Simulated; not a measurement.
Hops of point defects in fcc Al, each between lowest sites run for its defect: PBE bands (plane waves to 420 eV, PAW, climbing-image NEB) beside r2SCAN single points (500 eV) at the PBE geometries. Static nuclei, no finite-size correction. The rows are a random draw from the bands that converged and passed our checks of state and shape. Saddle orders were checked for a part of the study's bands only and are not shown. Vacancies start on their lattice site; split forms were not set up. Spin-orbit coupling is left out.

```json
[
 {"Row": "1", "Defect": "Ru-vacancy pair (Ru on Al, Al vacant), charge 0", "Route": "Ru changes places with the vacancy (Ru-vacancy distance between ideal sites 2.86 Å throughout)", "Hop (Å)": "3.25", "Cell and PBE mesh": "32 sites, 3×3×3 shifted", "r2SCAN k-points": "same mesh", "PBE barrier x (eV)": "1.85", "r2SCAN barrier y (eV)": "2.05"},
 {"Row": "2", "Defect": "Zn-vacancy pair (Zn on Al, Al vacant), charge 0", "Route": "Zn changes places with the vacancy (Zn-vacancy distance between ideal sites 2.86 Å throughout)", "Hop (Å)": "2.71", "Cell and PBE mesh": "32 sites, 4×4×4 shifted", "r2SCAN k-points": "same mesh", "PBE barrier x (eV)": "0.33", "r2SCAN barrier y (eV)": "0.38"},
 {"Row": "3", "Defect": "Cu-vacancy pair (Cu on Al, Al vacant), charge 0", "Route": "a nearby Al jumps into the vacancy (Cu-vacancy distance between ideal sites 2.86 Å throughout)", "Hop (Å)": "2.66", "Cell and PBE mesh": "32 sites, 4×4×4 shifted", "r2SCAN k-points": "same mesh", "PBE barrier x (eV)": "0.40", "r2SCAN barrier y (eV)": "0.50"},
 {"Row": "4", "Defect": "W-vacancy pair (W on Al, Al vacant), charge 0", "Route": "a nearby Al jumps into the vacancy (W-vacancy distance between ideal sites 2.86 Å throughout)", "Hop (Å)": "2.57", "Cell and PBE mesh": "32 sites, 3×3×3 shifted", "r2SCAN k-points": "same mesh", "PBE barrier x (eV)": "0.38", "r2SCAN barrier y (eV)": "0.46"},
 {"Row": "5", "Defect": "Ru-vacancy pair (Ru on Al, Al vacant), charge 0", "Route": "a nearby Al jumps into the vacancy (Ru-vacancy distance between ideal sites 2.86 Å throughout)", "Hop (Å)": "2.49", "Cell and PBE mesh": "32 sites, 3×3×3 shifted", "r2SCAN k-points": "same mesh", "PBE barrier x (eV)": "0.31", "r2SCAN barrier y (eV)": "0.39"},
 {"Row": "6", "Defect": "Si-vacancy pair (Si on Al, Al vacant), charge 0", "Route": "a nearby Al jumps into the vacancy (Si-vacancy distance between ideal sites 2.86 Å throughout)", "Hop (Å)": "2.72", "Cell and PBE mesh": "32 sites, 3×3×3 shifted", "r2SCAN k-points": "same mesh", "PBE barrier x (eV)": "0.52", "r2SCAN barrier y (eV)": "0.62"},
 {"Row": "7", "Defect": "Cu-vacancy pair (Cu on Al, Al vacant), charge 0", "Route": "a nearby Al jumps into the vacancy (Cu-vacancy distance between ideal sites 2.86 → 5.72 Å)", "Hop (Å)": "2.83", "Cell and PBE mesh": "32 sites, 4×4×4 shifted", "r2SCAN k-points": "same mesh", "PBE barrier x (eV)": "0.59", "r2SCAN barrier y (eV)": "?"}
]
```

Problem. Fit a straight line y = a x + b to rows 1 to 6, predict row 7, and compare with the computed value.

Solution. Means: x̄ = 0.632, ȳ = 0.733 eV. Sums: Sxx = 1.808, Sxy = 1.957 eV². So a = Sxy/Sxx = 1.082 and b = ȳ − a x̄ = 0.049 eV, with a scatter of 0.02 eV about the line. Row 7: 1.082 × 0.59 + 0.049 ≈ 0.69 eV. The computed r2SCAN value is 0.71 eV, +0.02 eV from the line, about the size of the scatter. The line only summarises these rows of one host.
